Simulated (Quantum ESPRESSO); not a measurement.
Output of a Quantum ESPRESSO run (abridged):

```
     Message from routine setup:
     using ibrav=0 with symmetry is DISCOURAGED, use correct ibrav instead
     G-vector sticks info
     --------------------
     sticks:   dense  smooth     PW     G-vecs:    dense   smooth      PW
     Sum        1639     823    253                43655    15473    2637

     bravais-lattice index     =            0
     lattice parameter (alat)  =       7.7032  a.u.
     unit-cell volume          =     323.2252 (a.u.)^3
     number of atoms/cell      =            4
     number of atomic types    =            2
     number of electrons       =        59.00
     number of Kohn-Sham states=           36
     kinetic-energy cutoff     =      50.0000  Ry
     charge density cutoff     =     400.0000  Ry
     scf convergence threshold =      1.0E-10
     mixing beta               =       0.3000
     number of iterations used =            8  plain     mixing
     Exchange-correlation=  SLA  PZ   NOGX NOGC
                           (   1   1   0   0   0   0   0)

     crystal axes: (cart. coord. in units of alat)
               a(1) = (   0.000000   0.707107   0.707107 )
               a(2) = (   0.707107   0.000000   0.707107 )
               a(3) = (   0.707107   0.707107   0.000000 )

     reciprocal axes: (cart. coord. in units 2 pi/alat)
               b(1) = ( -0.707107  0.707107  0.707107 )
               b(2) = (  0.707107 -0.707107  0.707107 )
               b(3) = (  0.707107  0.707107 -0.707107 )

     ./mn_lda_v1.5.uspp.F.UPF
     Pseudo is Ultrasoft + core correction, Zval = 15.0
     Using radial grid of  859 points,  6 beta functions with:
     Q(r) pseudized with  8 coefficients,  rinner =    0.950   0.950   0.950
                                                       0.950   0.950

     ./ge_lda_v1.4.uspp.F.UPF
     Pseudo is Ultrasoft + core correction, Zval = 14.0
     Using radial grid of  873 points,  6 beta functions with:
   [... lines left out ...]
         2        Mn     tau(   2) = (   1.0606602   1.0606602   1.0606602  )
         3        Mn     tau(   3) = (   0.7071068   0.7071068   0.7071068  )
         4        Ge     tau(   4) = (   0.0000000   0.0000000   0.0000000  )

   Crystallographic axes

     site n.     atom                  positions (cryst. coord.)
         1        Mn     tau(   1) = (  0.2500000  0.2500000  0.2500000  )
         2        Mn     tau(   2) = (  0.7500000  0.7500000  0.7500000  )
         3        Mn     tau(   3) = (  0.5000000  0.5000000  0.5000000  )
         4        Ge     tau(   4) = (  0.0000000  0.0000000  0.0000000  )

     number of k points=    20  Fermi-Dirac smearing, width (Ry)=  0.0073
                       cart. coord. in units 2pi/alat
        k(    1) = (   0.0000000   0.0000000   0.0000000), wk =   0.0029155
        k(    2) = (   0.1010153   0.1010153  -0.1010153), wk =   0.0233236
        k(    3) = (   0.2020305   0.2020305  -0.2020305), wk =   0.0233236
   [... 17 lines left out ...]

     Dense  grid:    43655 G-vectors     FFT dimensions: (  50,  50,  50)

     Smooth grid:    15473 G-vectors     FFT dimensions: (  36,  36,  36)

     Initial potential from superposition of free atoms

     starting charge      57.4991, renormalised to      59.0000
     Self-consistent Calculation

     iteration #  1     ecut=    50.00 Ry     beta= 0.30
     Davidson diagonalization with overlap

---- Real-time Memory Report at c_bands before calling an iterative solver
           190 MiB given to the printing process from OS
            84 MiB allocation reported by mallinfo(arena+hblkhd)
------------------
     ethr =  1.00E-02,  avg # of iterations =  2.2

     total energy              =    -846.22126188 Ry
     estimated scf accuracy    <       2.39156238 Ry

     total magnetization       =     6.52 Bohr mag/cell
     absolute magnetization    =     6.65 Bohr mag/cell

     iteration #  2     ecut=    50.00 Ry     beta= 0.30
     Davidson diagonalization with overlap

---- Real-time Memory Report at c_bands before calling an iterative solver
           247 MiB given to the printing process from OS
           102 MiB allocation reported by mallinfo(arena+hblkhd)
------------------
     ethr =  4.05E-03,  avg # of iterations =  3.6

     total energy              =    -845.95935892 Ry
   [... lines left out ...]
           263 MiB given to the printing process from OS
           110 MiB allocation reported by mallinfo(arena+hblkhd)
------------------
     ethr =  3.84E-13,  avg # of iterations =  3.4

     total energy              =    -846.69433338 Ry
     estimated scf accuracy    <          7.3E-10 Ry

     total magnetization       =     1.11 Bohr mag/cell
     absolute magnetization    =     4.19 Bohr mag/cell

     iteration # 35     ecut=    50.00 Ry     beta= 0.30
     Davidson diagonalization with overlap

---- Real-time Memory Report at c_bands before calling an iterative solver
           263 MiB given to the printing process from OS
           110 MiB allocation reported by mallinfo(arena+hblkhd)
------------------
     ethr =  3.84E-13,  avg # of iterations =  4.3

     Magnetic moment per site  (integrated on atomic sphere of radius R)
     atom   1 (R=0.253)  charge= 13.4426  magn= -0.7320
     atom   2 (R=0.253)  charge= 13.4426  magn= -0.7320
     atom   3 (R=0.253)  charge= 13.3689  magn=  2.4733
     atom   4 (R=0.253)  charge= 12.0471  magn=  0.0346
     End of self-consistent calculation

 ------ SPIN UP ------------

          k = 0.0000 0.0000 0.0000 (  1917 PWs)   bands (ev):

   -61.9700 -60.0219 -59.9988 -31.0919 -31.0919 -31.0919 -29.2323 -29.2323
   -29.2323 -29.1412 -29.1412 -29.1412  -6.5680  -6.5680  -6.5680  -6.5482
    -6.5482   6.1175  14.1333  14.1333  14.1333  14.1903  14.1903  15.2330
    15.2330  15.2330  17.7505  17.7505  18.5701  18.5701  18.5701  19.0362
    19.0362  20.0408  22.4577  22.4577

     occupation numbers
     1.0000   1.0000   1.0000   1.0000   1.0000   1.0000   1.0000   1.0000
     1.0000   1.0000   1.0000   1.0000   1.0000   1.0000   1.0000   1.0000
     1.0000   1.0000   1.0000   1.0000   1.0000   1.0000   1.0000   1.0000
     1.0000   1.0000   0.6461   0.6461   0.0005   0.0005   0.0005   0.0000
     0.0000   0.0000   0.0000   0.0000

          k = 0.1010 0.1010-0.1010 (  1934 PWs)   bands (ev):

   -61.9696 -60.0210 -60.0001 -31.0928 -31.0928 -31.0920 -29.2275 -29.2275
   -29.2251 -29.1496 -29.1453 -29.1453  -6.5687  -6.5678  -6.5678  -6.5476
    -6.5476   6.3696  13.6749  13.7763  13.7763  14.7567  14.7567  15.1503
    15.2230  15.2230  17.7071  17.7071  18.1804  18.3524  18.3524  18.9721
    18.9721  20.4215  21.9620  22.3616

     occupation numbers
     1.0000   1.0000   1.0000   1.0000   1.0000   1.0000   1.0000   1.0000
     1.0000   1.0000   1.0000   1.0000   1.0000   1.0000   1.0000   1.0000
     1.0000   1.0000   1.0000   1.0000   1.0000   1.0000   1.0000   1.0000
     1.0000   1.0000   0.7381   0.7381   0.0242   0.0044   0.0044   0.0000
     0.0000   0.0000   0.0000   0.0000

   [... 18 blocks of this kind left out ...]

 ------ SPIN DOWN ----------

          k = 0.0000 0.0000 0.0000 (  1917 PWs)   bands (ev):

   -60.8197 -60.7918 -59.2151 -29.9963 -29.9963 -29.9963 -29.9326 -29.9326
   -29.9326 -28.4142 -28.4142 -28.4142  -6.5593  -6.5593  -6.5593  -6.5377
    -6.5377   6.1627  13.8523  13.8523  13.8523  14.6011  14.6011  16.4632
    16.4632  16.4632  18.0860  18.0860  18.0860  18.4599  18.4599  19.3300
    19.3300  20.3095  22.1460  22.1460

     occupation numbers
   [... lines left out ...]
     0.0000   0.0000   0.0000   0.0000

   [... 18 blocks of this kind left out ...]

     the Fermi energy is    17.8107 ev

!    total energy              =    -846.69433339 Ry
     estimated scf accuracy    <          7.4E-12 Ry
     smearing contrib. (-TS)   =      -0.00875676 Ry
     internal energy E=F+TS    =    -846.68557662 Ry

     The total energy is F=E-TS. E is the sum of the following terms:
     one-electron contribution =    -343.45457697 Ry
     hartree contribution      =     214.62267372 Ry
     xc contribution           =    -136.17235671 Ry
     ewald contribution        =    -581.68131668 Ry

     total magnetization       =     1.11 Bohr mag/cell
     absolute magnetization    =     4.19 Bohr mag/cell

     convergence has been achieved in  35 iterations

     Forces acting on atoms (cartesian axes, Ry/au):

     atom    1 type  1   force =     0.00000000    0.00000000    0.00000000
   [... zero for the other atoms too ...]

     Total force =     0.000000     Total SCF correction =     0.000000

          total   stress  (Ry/bohr**3)                   (kbar)     P=     -174.84
  -0.00118855  -0.00000000  -0.00000000         -174.84       -0.00       -0.00
  -0.00000000  -0.00118855  -0.00000000           -0.00     -174.84       -0.00
  -0.00000000  -0.00000000  -0.00118855           -0.00       -0.00     -174.84

   JOB DONE.
```

Problem. Reconstruct the input of this run.

Solution. Other spellings and defaults could give the same log, and not every line can be read from it. The input that was run (DFT, LDA (PZ), plane waves, GBRV 1.5 ultrasoft (LDA) pseudopotentials):

```fortran
&CONTROL
 calculation = 'scf'
 prefix = 'run'
 outdir = './work'
 pseudo_dir = './'
 verbosity = 'high'
 tprnfor = .true.
 tstress = .true.
/
&SYSTEM
 ibrav = 0
 nat = 4
 ntyp = 2
 ecutwfc = 50
 ecutrho = 400
 occupations = 'smearing'
 smearing = 'fd'
 degauss = 0.0073499
 nspin = 2
 starting_magnetization(1) = 0.267
/
&ELECTRONS
 conv_thr = 1.0d-10
 mixing_beta = 0.3
/
ATOMIC_SPECIES
Mn    54.9380  mn_lda_v1.5.uspp.F.UPF
Ge    72.6300  ge_lda_v1.4.uspp.F.UPF
ATOMIC_POSITIONS {crystal}
Mn    0.250000000    0.250000000    0.250000000
Mn    0.750000000    0.750000000    0.750000000
Mn    0.500000000    0.500000000    0.500000000
Ge    0.000000000    0.000000000    0.000000000
K_POINTS {automatic}
7 7 7  0 0 0
CELL_PARAMETERS {angstrom}
   0.000000000     2.882435000     2.882435000
   2.882435000     0.000000000     2.882435000
   2.882435000     2.882435000     0.000000000
```

The starting cell comes from a database of computed structures (which also holds hypothetical and non-ambient phases and stackings), without a prior relaxation at this level. The magnetic order is the one reached from the typed start; others were not searched systematically. With a pressure of about -17 GPa the cell is away from its equilibrium volume at this level.
